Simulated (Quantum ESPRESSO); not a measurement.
**Input and output of a self-consistent single point for Ti6O (P-31m, 7 atoms in the cell) (Quantum ESPRESSO)**

Computed with PBEsol, PseudoDojo standard norm-conserving (PBESOL) pseudopotentials (plane waves; Quantum ESPRESSO).

The input file:

```fortran
&CONTROL
  calculation = 'scf'
  prefix = 'ti6o'
  outdir = './tmp'
  pseudo_dir = './'
  tprnfor = .true.
  tstress = .true.
/
&SYSTEM
  ibrav = 0
  celldm(1) = 9.6466552190
  nat = 7
  ntyp = 2
  ecutwfc = 85
  occupations = 'smearing'
  smearing = 'gaussian'
  degauss = 0.0036749
/
&ELECTRONS
  conv_thr = 1.0d-10
  mixing_beta = 0.3
/
ATOMIC_SPECIES
Ti    47.8670  Ti.upf
O     15.9990  O.upf
CELL_PARAMETERS {alat}
   1.0000000000     0.0000000000     0.0000000000
  -0.5000000000     0.8660254038     0.0000000000
   0.0000000000     0.0000000000     0.9266884444
ATOMIC_POSITIONS {angstrom}
Ti    1.7071949543    2.9569483992    1.2333963015
Ti    0.8452000974    1.4639295113    3.4971536985
Ti    1.6904001948    0.0000000000    1.2333963015
Ti    3.4143899085    0.0000000000    3.4971536985
Ti   -0.8452000974    1.4639295113    1.2333963015
Ti   -1.7071949543    2.9569483992    3.4971536985
O     0.0000000000    0.0000000000    0.0000000000
K_POINTS {automatic}
5 5 5  0 0 0
```

Output, abridged:

```
     Message from routine setup:
     using ibrav=0 with symmetry is DISCOURAGED, use correct ibrav instead
     G-vector sticks info
     --------------------
     sticks:   dense  smooth     PW     G-vecs:    dense   smooth      PW
     Sum        2185    2185    595                76313    76313   11097

     bravais-lattice index     =            0
     lattice parameter (alat)  =       9.6467  a.u.
     unit-cell volume          =     720.4347 (a.u.)^3
     number of atoms/cell      =            7
     number of atomic types    =            2
     number of electrons       =        78.00
     number of Kohn-Sham states=           47
     kinetic-energy cutoff     =      85.0000  Ry
     charge density cutoff     =     340.0000  Ry
     scf convergence threshold =      1.0E-10
     mixing beta               =       0.3000
     number of iterations used =            8  plain     mixing
     Exchange-correlation= PBESOL
                           (   1   4  10   8   0   0   0)

     crystal axes: (cart. coord. in units of alat)
               a(1) = (   1.000000   0.000000   0.000000 )
               a(2) = (  -0.500000   0.866025   0.000000 )
               a(3) = (   0.000000   0.000000   0.926688 )

     reciprocal axes: (cart. coord. in units 2 pi/alat)
               b(1) = (  1.000000  0.577350 -0.000000 )
               b(2) = (  0.000000  1.154701  0.000000 )
               b(3) = (  0.000000 -0.000000  1.079111 )

     ./Ti.upf
     Pseudo is Norm-conserving + core correction, Zval = 12.0
     Using radial grid of 1586 points,  6 beta functions with:

     ./O.upf
     Pseudo is Norm-conserving + core correction, Zval =  6.0
     Using radial grid of  936 points,  5 beta functions with:

     atomic species   valence    mass     pseudopotential
     Ti               12.00    47.86700     Ti( 1.00)
     O                 6.00    15.99900     O ( 1.00)

     12 Sym. Ops., with inversion, found

   Cartesian axes

     site n.     atom                  positions (alat units)
         1        Ti     tau(   1) = (   0.3344300   0.5792498   0.2416155  )
         2        Ti     tau(   2) = (   0.1655700   0.2867757   0.6850730  )
         3        Ti     tau(   3) = (   0.3311400   0.0000000   0.2416155  )
         4        Ti     tau(   4) = (   0.6688600   0.0000000   0.6850730  )
         5        Ti     tau(   5) = (  -0.1655700   0.2867757   0.2416155  )
         6        Ti     tau(   6) = (  -0.3344300   0.5792498   0.6850730  )
         7        O      tau(   7) = (   0.0000000   0.0000000   0.0000000  )

     number of k points=    19  Gaussian smearing, width (Ry)=  0.0037
                       cart. coord. in units 2pi/alat
        k(    1) = (   0.0000000   0.0000000   0.0000000), wk =   0.0160000
        k(    2) = (   0.0000000   0.0000000   0.2158223), wk =   0.0320000
        k(    3) = (   0.0000000   0.0000000   0.4316445), wk =   0.0320000
   [... 16 lines left out ...]

     Dense  grid:    76313 G-vectors     FFT dimensions: (  60,  60,  54)

     Initial potential from superposition of free atoms

     starting charge      77.9911, renormalised to      78.0000

     Self-consistent Calculation

     iteration #  1     ecut=    85.00 Ry     beta= 0.30
     Davidson diagonalization with overlap
     ethr =  1.00E-02,  avg # of iterations =  3.0

     Threshold (ethr) on eigenvalues was too large:
     Diagonalizing with lowered threshold

     Davidson diagonalization with overlap
     ethr =  5.33E-04,  avg # of iterations =  4.9

     total energy              =    -744.79241156 Ry
     estimated scf accuracy    <       0.53354617 Ry

     iteration #  2     ecut=    85.00 Ry     beta= 0.30
     Davidson diagonalization with overlap
     ethr =  6.84E-04,  avg # of iterations =  2.6

     total energy              =    -744.83710264 Ry
     estimated scf accuracy    <       0.05834895 Ry

     iteration #  3     ecut=    85.00 Ry     beta= 0.30
     Davidson diagonalization with overlap
     ethr =  7.48E-05,  avg # of iterations =  5.7

     total energy              =    -744.85093857 Ry
     estimated scf accuracy    <       0.01793184 Ry

   [... 10 blocks of this kind left out ...]

     iteration # 14     ecut=    85.00 Ry     beta= 0.30
     Davidson diagonalization with overlap
     ethr =  3.92E-12,  avg # of iterations =  2.6

     total energy              =    -744.85691901 Ry
     estimated scf accuracy    <          1.3E-09 Ry

     iteration # 15     ecut=    85.00 Ry     beta= 0.30
     Davidson diagonalization with overlap
     ethr =  1.61E-12,  avg # of iterations =  5.4

     End of self-consistent calculation

          k = 0.0000 0.0000 0.0000 (  9489 PWs)   bands (ev):

   -42.9706 -42.8395 -42.8259 -42.8259 -42.8208 -42.8208 -19.7620 -19.4909
   -19.3890 -19.3664 -19.3664 -19.3299 -19.3299 -19.2763 -19.2763 -19.2689
   -19.1941 -19.1941 -19.1758 -19.0398 -19.0398 -18.9855 -18.9468 -18.9468
    -6.8534   6.5775   6.7094   6.7094   8.2672  11.8063  12.0615  12.1060
    12.2432  12.2432  12.4988  12.6657  12.6657  13.5934  13.8082  13.8082
    14.2966  14.2966  14.5156  14.7760  14.7760  15.1283  15.2667

          k = 0.0000 0.0000 0.2158 (  9536 PWs)   bands (ev):

   -42.9592 -42.8511 -42.8254 -42.8254 -42.8213 -42.8213 -19.7023 -19.4626
   -19.4543 -19.4543 -19.3851 -19.3851 -19.3708 -19.3004 -19.1974 -19.1974
   -19.1946 -19.1281 -19.1281 -19.0492 -19.0318 -19.0318 -18.9539 -18.9539
    -6.8427   6.4685   6.6824   6.6824   8.6644  11.5547  12.2089  12.2552
    12.3481  12.3481  12.5507  12.7910  12.7910  13.4034  13.6763  13.6763
    14.1450  14.1450  14.3917  14.6165  14.6165  15.0885  15.4237

   [... 17 blocks of this kind left out ...]

     the Fermi energy is    13.6321 ev

!    total energy              =    -744.85691901 Ry
     estimated scf accuracy    <          3.1E-11 Ry
     smearing contrib. (-TS)   =      -0.00043036 Ry
     internal energy E=F+TS    =    -744.85648866 Ry

     The total energy is F=E-TS. E is the sum of the following terms:
     one-electron contribution =    -247.62090254 Ry
     hartree contribution      =     153.06370145 Ry
     xc contribution           =    -111.98369483 Ry
     ewald contribution        =    -538.31559273 Ry

     convergence has been achieved in  15 iterations

     Forces acting on atoms (cartesian axes, Ry/au):

     atom    1 type  1   force =     0.00164553    0.00285013   -0.00314154
     atom    2 type  1   force =    -0.00164553   -0.00285013    0.00314154
     atom    3 type  1   force =    -0.00329105    0.00000000   -0.00314154
     atom    4 type  1   force =     0.00329105    0.00000000    0.00314154
     atom    5 type  1   force =     0.00164553   -0.00285013   -0.00314154
     atom    6 type  1   force =    -0.00164553    0.00285013    0.00314154
     atom    7 type  2   force =     0.00000000    0.00000000    0.00000000

     Total force =     0.011145     Total SCF correction =     0.000020

          total   stress  (Ry/bohr**3)                   (kbar)     P=      -41.86
  -0.00028384   0.00000000   0.00000000          -41.75        0.00        0.00
   0.00000000  -0.00028384  -0.00000000            0.00      -41.75       -0.00
   0.00000000  -0.00000000  -0.00028592            0.00       -0.00      -42.06

   JOB DONE.
```

The run converged in 15 iterations.

The starting cell comes from a database of computed structures (which also holds hypothetical and non-ambient phases and stackings), without a prior relaxation at this level. Spin polarisation is off, so a magnetic state, if there is one, cannot be reached. With a pressure of about -4 GPa the cell is away from its equilibrium volume at this level.

Cost on one core of a shared machine: roughly 3 min.
